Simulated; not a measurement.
Structure of amorphous Si16La2O35 on rock-salt TiN (001) (periodic cell): The frame is taken from a snapshot of dynamics held at 1440 K (mean kinetic temperature of the stretch 1372 K), run with the CHGNet potential and a short-range wall. O and N atoms were pushed apart under 1.9 Å during the dynamics, to hinder bonds among them. The film was packed at a set density and make-up, and crystal atoms are held in the hot stages. The stretch lasted under a few ps.

```yaml
crystal:
  lattice:
    - [9.00904, 0.00000, 0.00000]
    - [0.00000, 9.00904, 0.00000]
    - [0.00000, 0.00000, 18.53526]
  atoms:
    - { symbol: N, position: [0.15088, 0.18023, 0.99990] }
    - { symbol: N, position: [0.16951, 0.51028, 0.02490] }
    - { symbol: N, position: [0.18020, 0.80543, 0.01923] }
    - { symbol: N, position: [0.49478, 0.17987, 0.02270] }
    - { symbol: N, position: [0.48322, 0.51400, 0.02276] }
    - { symbol: N, position: [0.46587, 0.83500, 0.00656] }
    - { symbol: N, position: [0.84186, 0.14110, 0.01939] }
    - { symbol: N, position: [0.81622, 0.51248, 0.02415] }
    - { symbol: N, position: [0.81784, 0.83368, 0.02325] }
    - { symbol: N, position: [0.99949, 0.99155, 0.13628] }
    - { symbol: N, position: [0.97935, 0.33821, 0.13503] }
    - { symbol: N, position: [0.00348, 0.68435, 0.13374] }
    - { symbol: N, position: [0.33899, 0.99103, 0.12693] }
    - { symbol: N, position: [0.32640, 0.36529, 0.13373] }
    - { symbol: N, position: [0.31557, 0.66142, 0.13411] }
    - { symbol: N, position: [0.64640, 0.99161, 0.13545] }
    - { symbol: N, position: [0.67712, 0.35421, 0.12964] }
    - { symbol: N, position: [0.66414, 0.68984, 0.11777] }
    - { symbol: N, position: [0.13337, 0.17454, 0.23848] }
    - { symbol: N, position: [0.15571, 0.50325, 0.26671] }
    - { symbol: N, position: [0.14892, 0.80880, 0.24844] }
    - { symbol: N, position: [0.47293, 0.16977, 0.25231] }
    - { symbol: N, position: [0.51109, 0.52968, 0.25373] }
    - { symbol: N, position: [0.49506, 0.85042, 0.23601] }
    - { symbol: N, position: [0.82825, 0.14034, 0.24881] }
    - { symbol: N, position: [0.81455, 0.49437, 0.26404] }
    - { symbol: N, position: [0.83475, 0.81993, 0.25346] }
    - { symbol: N, position: [0.98960, 0.99881, 0.38177] }
    - { symbol: N, position: [0.97749, 0.32624, 0.35685] }
    - { symbol: N, position: [0.99454, 0.64931, 0.37548] }
    - { symbol: N, position: [0.30565, 0.97003, 0.34806] }
    - { symbol: N, position: [0.31559, 0.36923, 0.35203] }
    - { symbol: N, position: [0.32745, 0.67246, 0.35783] }
    - { symbol: N, position: [0.63461, 0.00493, 0.36910] }
    - { symbol: N, position: [0.66700, 0.33498, 0.37577] }
    - { symbol: N, position: [0.65383, 0.66832, 0.37485] }
    - { symbol: Ti, position: [0.01845, 0.00610, 0.03123] }
    - { symbol: Ti, position: [0.98339, 0.35870, 0.02707] }
    - { symbol: Ti, position: [0.02493, 0.67788, 0.99672] }
    - { symbol: Ti, position: [0.33755, 0.01948, 0.01396] }
    - { symbol: Ti, position: [0.33056, 0.35451, 0.02405] }
    - { symbol: Ti, position: [0.32677, 0.65423, 0.98337] }
    - { symbol: Ti, position: [0.68278, 0.01956, 0.00683] }
    - { symbol: Ti, position: [0.67324, 0.34213, 0.01472] }
    - { symbol: Ti, position: [0.66107, 0.68958, 0.00995] }
    - { symbol: Ti, position: [0.16096, 0.17961, 0.12983] }
    - { symbol: Ti, position: [0.16321, 0.49931, 0.13326] }
    - { symbol: Ti, position: [0.16290, 0.83509, 0.12109] }
    - { symbol: Ti, position: [0.50943, 0.17408, 0.13700] }
    - { symbol: Ti, position: [0.50776, 0.52013, 0.13783] }
    - { symbol: Ti, position: [0.49230, 0.84644, 0.11879] }
    - { symbol: Ti, position: [0.80080, 0.17049, 0.11962] }
    - { symbol: Ti, position: [0.82063, 0.53258, 0.13845] }
    - { symbol: Ti, position: [0.83950, 0.83178, 0.13678] }
    - { symbol: Ti, position: [0.99479, 0.97971, 0.25497] }
    - { symbol: Ti, position: [0.94527, 0.32528, 0.25199] }
    - { symbol: Ti, position: [0.99798, 0.63835, 0.25832] }
    - { symbol: Ti, position: [0.29693, 0.01082, 0.23221] }
    - { symbol: Ti, position: [0.36063, 0.36247, 0.24798] }
    - { symbol: Ti, position: [0.31060, 0.65881, 0.25230] }
    - { symbol: Ti, position: [0.63359, 0.01578, 0.24166] }
    - { symbol: Ti, position: [0.65087, 0.32822, 0.24948] }
    - { symbol: Ti, position: [0.64880, 0.70562, 0.25818] }
    - { symbol: Ti, position: [0.13110, 0.17933, 0.35620] }
    - { symbol: Ti, position: [0.17623, 0.52086, 0.37581] }
    - { symbol: Ti, position: [0.14134, 0.82202, 0.35665] }
    - { symbol: Ti, position: [0.45616, 0.13320, 0.37362] }
    - { symbol: Ti, position: [0.50430, 0.51895, 0.36221] }
    - { symbol: Ti, position: [0.48636, 0.83360, 0.37541] }
    - { symbol: Ti, position: [0.83679, 0.15952, 0.35733] }
    - { symbol: Ti, position: [0.80640, 0.48864, 0.37697] }
    - { symbol: Ti, position: [0.81356, 0.82795, 0.37017] }
    - { symbol: Si, position: [0.89536, 0.99063, 0.46417] }
    - { symbol: Si, position: [0.20876, 0.38308, 0.64058] }
    - { symbol: Si, position: [0.82452, 0.86790, 0.70874] }
    - { symbol: Si, position: [0.49673, 0.89579, 0.55529] }
    - { symbol: Si, position: [0.51845, 0.71541, 0.77098] }
    - { symbol: Si, position: [0.69679, 0.29981, 0.49522] }
    - { symbol: Si, position: [0.68669, 0.11400, 0.64081] }
    - { symbol: Si, position: [0.43333, 0.21215, 0.74386] }
    - { symbol: Si, position: [0.15746, 0.25113, 0.92356] }
    - { symbol: Si, position: [0.02684, 0.76324, 0.58769] }
    - { symbol: Si, position: [0.34879, 0.18746, 0.51559] }
    - { symbol: Si, position: [0.30621, 0.72571, 0.65974] }
    - { symbol: Si, position: [0.02416, 0.80846, 0.84873] }
    - { symbol: Si, position: [0.50018, 0.88047, 0.91839] }
    - { symbol: Si, position: [0.68403, 0.43739, 0.81004] }
    - { symbol: Si, position: [0.25482, 0.00904, 0.82352] }
    - { symbol: La, position: [0.08161, 0.40656, 0.79992] }
    - { symbol: La, position: [0.83861, 0.46879, 0.63504] }
    - { symbol: O, position: [0.99607, 0.61227, 0.55254] }
    - { symbol: O, position: [0.00668, 0.90439, 0.51400] }
    - { symbol: O, position: [0.12804, 0.15416, 0.84774] }
    - { symbol: O, position: [0.75322, 0.25567, 0.58380] }
    - { symbol: O, position: [0.61652, 0.02244, 0.90666] }
    - { symbol: O, position: [0.80428, 0.05532, 0.69958] }
    - { symbol: O, position: [0.15780, 0.82715, 0.64725] }
    - { symbol: O, position: [0.25370, 0.16909, 0.44439] }
    - { symbol: O, position: [0.27956, 0.31511, 0.71423] }
    - { symbol: O, position: [0.04252, 0.64126, 0.88326] }
    - { symbol: O, position: [0.49363, 0.80635, 0.47930] }
    - { symbol: O, position: [0.25494, 0.28355, 0.57575] }
    - { symbol: O, position: [0.59347, 0.54993, 0.73811] }
    - { symbol: O, position: [0.65753, 0.82157, 0.73952] }
    - { symbol: O, position: [0.82054, 0.16064, 0.46762] }
    - { symbol: O, position: [0.94238, 0.77612, 0.76446] }
    - { symbol: O, position: [0.54289, 0.20229, 0.67268] }
    - { symbol: O, position: [0.36336, 0.99174, 0.89450] }
    - { symbol: O, position: [0.15736, 0.88202, 0.79629] }
    - { symbol: O, position: [0.28431, 0.36763, 0.89609] }
    - { symbol: O, position: [0.36094, 0.71408, 0.73777] }
    - { symbol: O, position: [0.03582, 0.39607, 0.66295] }
    - { symbol: O, position: [0.53836, 0.29541, 0.80151] }
    - { symbol: O, position: [0.35891, 0.04727, 0.76644] }
    - { symbol: O, position: [0.38319, 0.03434, 0.57051] }
    - { symbol: O, position: [0.29074, 0.54930, 0.63259] }
    - { symbol: O, position: [0.66571, 0.97468, 0.57946] }
    - { symbol: O, position: [0.75487, 0.46551, 0.49326] }
    - { symbol: O, position: [0.96383, 0.90258, 0.90905] }
    - { symbol: O, position: [0.87596, 0.81443, 0.62980] }
    - { symbol: O, position: [0.52053, 0.26096, 0.49565] }
    - { symbol: O, position: [0.98149, 0.33566, 0.91922] }
    - { symbol: O, position: [0.44961, 0.79416, 0.62293] }
    - { symbol: O, position: [0.48763, 0.72677, 0.85679] }
    - { symbol: O, position: [0.84817, 0.43369, 0.76297] }
```

The numbers are results of PBE, scalar-relativistic without spin-orbit coupling (plane waves to 420 eV, PAW), not measurements. Sampling: a 2×2×1 Γ-centred mesh; Fermi-Dirac width 0.1 eV; no spin polarisation.

Q: What static pressure (without the ions' kinetic part) does the frame have on this sampling and cutoff?

A: 3.38 GPa

Q: Which atoms bear the largest forces, and how large is the r.m.s. force component?

A: O114 (10.22 eV/Å along [0.60, 0.40, -0.69]), Si88 (8.81 eV/Å along [-0.56, 0.22, 0.80]), N1 (6.68 eV/Å along [0.27, -0.40, 0.88]), Si81 (6.64 eV/Å along [-0.39, 0.38, -0.84]), La90 (6.60 eV/Å along [-0.78, 0.57, -0.25]), Si77 (6.54 eV/Å along [0.88, -0.41, -0.23]), O112 (5.29 eV/Å along [0.92, -0.35, 0.16]), Si82 (5.28 eV/Å along [-0.11, 0.96, -0.24]). The r.m.s. component is 1.72 eV/Å.
